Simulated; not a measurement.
A 97-atom cell of C interstitial started as a split pair with C in 4H silicon carbide, charge −2, off equilibrium (a step of a relaxation). All values below come from PBE, PAW (plane waves to 420 eV). 2×2×2 shifted k-points, no spin polarisation. The relaxation began from the geometry relaxed at the charge before, with small random moves. Other starts of this defect can end lower.

```
97
Lattice="9.282 0.000 0.000 0.000 10.718 0.000 0.000 0.000 10.129" Properties=species:S:1:pos:R:3 pbc="T T T"
Si     0.034     0.088     4.694
Si    -0.025    -0.098    10.044
Si     0.016     2.236     2.705
Si     0.000     3.571     7.603
Si     1.526     0.880     7.567
Si     1.576     2.763     5.139
Si     1.540     2.699    10.102
Si     1.591     4.525     2.539
C      0.005     0.006     6.882
C     -0.017     2.075     4.608
C      0.003     3.575     9.505
C      1.519     0.887     9.519
C      1.609     2.743     1.885
C      1.570     2.705     7.015
C      1.579     4.517     4.438
Si     0.002     5.378     5.062
Si     0.003     5.350    10.126
Si     0.010     7.146     2.491
Si     0.001     8.945     7.526
Si     1.552     6.249     7.589
Si     1.561     8.021     5.059
Si     1.553     7.977    10.122
Si     1.620     9.690     2.541
C     -0.002     5.350     1.901
C     -0.002     5.351     6.955
C      0.005     7.146     4.429
C      0.022     8.855     9.446
C      1.551     6.227     9.489
C      1.595     7.896     1.886
C      1.560     8.024     6.948
C      1.575     9.767     4.443
Si     3.083    -0.003     5.056
Si     3.064    -0.006    10.148
Si     3.044     1.790     2.521
Si     3.115     3.571     7.620
Si     4.646     0.882     7.592
Si     4.643     2.671     5.072
Si     4.641     2.653    10.148
Si     4.642     4.422     2.535
C      3.039    -0.014     1.886
C      3.088     0.002     6.952
C      3.076     1.789     4.454
C      3.110     3.566     9.514
C      4.641     0.875     9.494
C      4.648     2.639     1.917
C      4.642     2.679     6.971
C      4.643     4.457     4.444
Si     3.111     5.375     5.069
Si     3.107     5.348    10.136
Si     3.127     7.115     2.529
Si     3.089     8.937     7.584
Si     4.637     6.261     7.596
Si     4.638     8.059     5.051
Si     4.648     8.042    10.123
Si     4.643     9.844     2.524
C      3.136     5.356     1.889
C      3.105     5.356     6.964
C      3.119     7.149     4.426
C      3.089     8.919     9.488
C      4.647     6.253     9.496
C      4.638     8.056     1.893
C      4.645     8.048     6.959
C      4.638     9.847     4.429
Si     6.204    -0.005     5.049
Si     6.222     0.012    10.096
Si     6.255     1.775     2.547
Si     6.177     3.577     7.626
Si     7.760     0.889     7.568
Si     7.710     2.757     5.137
Si     7.771     2.668    10.149
Si     7.697     4.524     2.530
C      6.218    -0.033     1.910
C      6.199    -0.002     6.954
C      6.214     1.798     4.452
C      6.180     3.559     9.518
C      7.752     0.924     9.492
C      7.729     2.775     1.908
C      7.715     2.699     7.008
C      7.706     4.517     4.438
Si     6.170     5.372     5.068
Si     6.179     5.354    10.131
Si     6.152     7.114     2.531
Si     6.198     8.937     7.583
Si     7.735     6.240     7.594
Si     7.720     8.025     5.056
Si     7.738     7.973    10.114
Si     7.703     9.721     2.511
C      6.150     5.355     1.898
C      6.176     5.361     6.965
C      6.170     7.149     4.432
C      6.189     8.923     9.491
C      7.731     6.223     9.496
C      7.654     7.930     1.865
C      7.733     8.018     6.947
C      7.694     9.783     4.445
C     -0.018     0.444     2.754
C      0.007    -0.500     1.715
```

Q: Which atoms (counted from 1) feel the largest forces, and how much energy is released by the end of this relaxation?

A: 
```json
[
 {"atom": "C96", "Fx": "0.05", "Fy": "3.02", "Fz": "1.77", "size (eV/Å)": "3.50"},
 {"atom": "Si3", "Fx": "0.13", "Fy": "-3.01", "Fz": "0.36", "size (eV/Å)": "3.03"},
 {"atom": "C97", "Fx": "0.43", "Fy": "-1.00", "Fz": "-1.59", "size (eV/Å)": "1.93"},
 {"atom": "Si23", "Fx": "-1.48", "Fy": "0.42", "Fz": "-0.62", "size (eV/Å)": "1.65"},
 {"atom": "C13", "Fx": "-0.53", "Fy": "1.43", "Fz": "-0.37", "size (eV/Å)": "1.56"},
 {"atom": "Si1", "Fx": "-1.00", "Fy": "0.56", "Fz": "-0.66", "size (eV/Å)": "1.32"}
]
```
Relaxation lowers the energy by 0.67 eV.
